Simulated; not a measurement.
## Pressure series in TiO2

Take TiO₂ in the rutile structure (space group P4_2/mnm, No. 136; a = 4.643 Å, c = 2.964 Å) as the base.

Cell and atoms are relaxed at each pressure.

Calculations: plane-wave PAW DFT at the PBE level (unnamed code 420 eV), without spin-orbit coupling.

```
change            volume per atom  width of the top valence band  band gap
----------------  ---------------  -----------------------------  --------
base                     10.65 Å³                        1.56 eV   1.86 eV
pressure −2 GPa          10.76 Å³                        1.53 eV   1.86 eV
pressure −1 GPa          10.70 Å³                        1.55 eV   1.86 eV
pressure 0.3 GPa         10.64 Å³                        1.56 eV   1.86 eV
pressure 0.7 GPa         10.61 Å³                        1.57 eV   1.86 eV
pressure 1.5 GPa         10.57 Å³                        1.58 eV   1.86 eV
pressure 3 GPa           10.50 Å³                        1.60 eV   1.87 eV
pressure 5 GPa                [?]                            [?]   1.87 eV
pressure 7.5 GPa         10.30 Å³                        1.63 eV   1.88 eV
pressure 10 GPa               [?]                        1.65 eV       [?]
```

### Question
Complete the table.

### Answer

- pressure 5 GPa, volume per atom: 10.41 Å³
- pressure 5 GPa, width of the top valence band: 1.61 eV
- pressure 10 GPa, volume per atom: 10.19 Å³
- pressure 10 GPa, band gap: 1.89 eV

Load acts through the strain it causes; cell and atoms are relaxed under it. Whether these cells are dynamically stable was not tested. No other phases were tried under pressure. All final runs are without spin polarisation.
